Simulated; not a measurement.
Abridged output:

```
Relaxation: its limit of steps is 60 (relax.max_steps)
Pseudopotential: Hf, paw, valence charge 26
Pseudopotential: O, paw, valence charge 6
Crystal: 3 atoms, lattice volume = 31.170 Å³
Basis set: ecut = 420 eV, 609 PW (Γ), exchange–correlation on 48×48×48 points (8 copies of the dense FFT grid, shifted against one another)
Bands: 23, of which v1, the nominal top of the filled ones, is band 19 counted from 1 (18 counted from 0)
Symmetry: 48 space group operations
k-points: 56 of 1331
Functional: x = slater, c = lda
SCF iter   1: F=—  HF=-16593.009778 eV  |F-HF|=—  |Δ(HF+E_count)|=         —  Δρ=1.87e-2  dr2=9.35e-2  ethr=1.77e-3  ⟨swp⟩=4.6  Hψ=4768  notcnv=0
SCF iter   2: F=—  HF=-16592.995760 eV  |F-HF|=—  |Δ(HF+E_count)|=   1.40e-2  Δρ=1.25e-2  dr2=3.53e-2  ethr=2.46e-4  ⟨swp⟩=2.0  Hψ=2787  notcnv=0
SCF 1 converged in 7 iterations: F = -16592.985428 eV  dr2 = 3.73e-9
relax step   1: F+E_penalty+E_count = -16592.98542826 eV  Δ(F+E_penalty+E_count) = +0.000e0 eV  max|allowed force component| = 4.240e-18 eV/Å  Δτ_max = 0.0000 Å  P = +0.899 GPa  Ω = 31.170 Å³  (7 SCF iters, dr2 threshold 1.00e-7 eV, accepted)
[... steps on the carried basis left out ...]
relax step   6: F+E_penalty+E_count = -16592.98421501 eV  Δ(F+E_penalty+E_count) = -3.420e-10 eV  max|allowed force component| = 1.600e-17 eV/Å  Δτ_max = 0.0000 Å  P = +2.098 GPa  Ω = 31.041 Å³  stress off target by 1.55e-3 GPa  SCF on the basis re-selected at this cell (its energy is not comparable with the rows above)  (5 SCF iters)
SCF converged after 5 iterations
Free energy (F): -16592.984215 eV
Internal energy: -16592.984215 eV  (E = F + TS)
E sigma→0 (E₀):  -16592.984215 eV
Fermi energy:    18.527101 eV
--- Forces (eV/Å), atoms counted from 1 ---
  atom   1  Hf    -0.00000000     0.00000000    -0.00000000
  atom   2  O      0.00000000     0.00000000     0.00000000
  atom   3  O     -0.00000000    -0.00000000    -0.00000000
--- Stress (GPa, compression-positive) ---
        2.098446       0.000000      -0.000000
        0.000000       2.098446       0.000000
       -0.000000      -0.000000       2.098446
  P = ⅓ Tr σ = 2.0984 GPa (20.984 kbar)
--- Relaxed structure (4 steps of the walk, 4 accepted, 2 SCFs on fresh bases) ---
  cell:  # Å, volume = 31.0407 Å³
    - [3.9608541638960505e-35, 2.4944074479728804, 2.4944074479728804]
    - [2.4944074479728804, 5.433738021755194e-35, 2.4944074479728804]
    - [2.4944074479728804, 2.4944074479728804, -8.359594741469326e-36]
  atoms:
    - { symbol: Hf, position: [-1.7443549569706203e-35, 1.1829822106265983e-35, 2.3007079768197628e-35] }
    - { symbol: O, position: [0.25, 0.25, 0.25] }
    - { symbol: O, position: [0.75, 0.75, 0.75] }
```

Question: What was computed, and what are the main results?

Answer: HfO2, 3 atoms in the cell, with Kohn–Sham DFT with the LDA functional, run with PAW and 420 eV plane waves, no spin-orbit coupling, from a series relaxed to a target (pressure 2.1 GPa). The last SCF converged to F = -16592.984215 eV, or -5530.9947 eV per atom, at a pressure of 2.10 GPa. The total energy compares only with runs of the same code, potentials and settings.

Spin-orbit coupling, missing from the scalar runs, can matter with Hf. Load acts through the strain it causes; cell and atoms are relaxed under it. No phonon test of stability was made. The cell was made from HfO₂ in the fluorite structure (space group Fm-3m, No. 225) by this change: pressure 2.1 GPa. This is not the structure that HfO2 has at room temperature and ambient pressure.

Keys are those of the program.
